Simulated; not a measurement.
CdS0.75Se0.25 (wurtzite type, (0001) cell of 16 atoms) strained to CdS (held in plane at the lattice of CdS; the alloy is one fixed pattern in a 16-atom cell, repeated, and so ordered), space group P6_3mc.

```xyz
16
Lattice="8.3926 0.0000 0.0000 -4.1963 7.2682 0.0000 0.0000 0.0000 6.9731" Properties=species:S:1:pos:R:3 pbc="T T T"
Cd    -0.0512     2.4523     0.0447
Cd    -2.0981     5.9977     0.0447
Cd     4.2475     2.4523     0.0447
Cd     2.0981     6.0568    -0.0799
S     -0.0131     2.4303     2.6121
S     -2.0981     6.0417     2.6121
S      4.2094     2.4303     2.6121
Se     2.0981     6.0568     2.5971
Cd     2.0981     1.2114     3.4067
Cd    -0.0512     4.8159     3.5312
Cd     6.2944     1.2705     3.5312
Cd     4.2475     4.8159     3.5312
Se     2.0981     1.2114     6.0836
S     -0.0131     4.8379     6.0986
S      6.2944     1.2264     6.0986
S      4.2094     4.8379     6.0986
```

Method: PBE (plane waves to 420 eV, PAW). Scalar-relativistic, without spin–orbit coupling; PBE gaps are too small against experiment. Its k-point mesh 4×4×5, Fermi–Dirac width 0.01 eV.

List the levels next to the gap at Γ of this cell's own (folded) zone, from the top of the valence band (the table ends after a fixed count of bands, which can cut a degenerate set).


```json
[
 {"band": "v4", "E − E_v (eV)": "-0.517"},
 {"band": "v3", "E − E_v (eV)": "-0.128"},
 {"band": "v2", "E − E_v (eV)": "0.000"},
 {"band": "v1", "E − E_v (eV)": "0.000"},
 {"band": "c1", "E − E_v (eV)": "0.936"},
 {"band": "c2", "E − E_v (eV)": "2.673"},
 {"band": "c3", "E − E_v (eV)": "3.445"},
 {"band": "c4", "E − E_v (eV)": "3.454"}
]
```
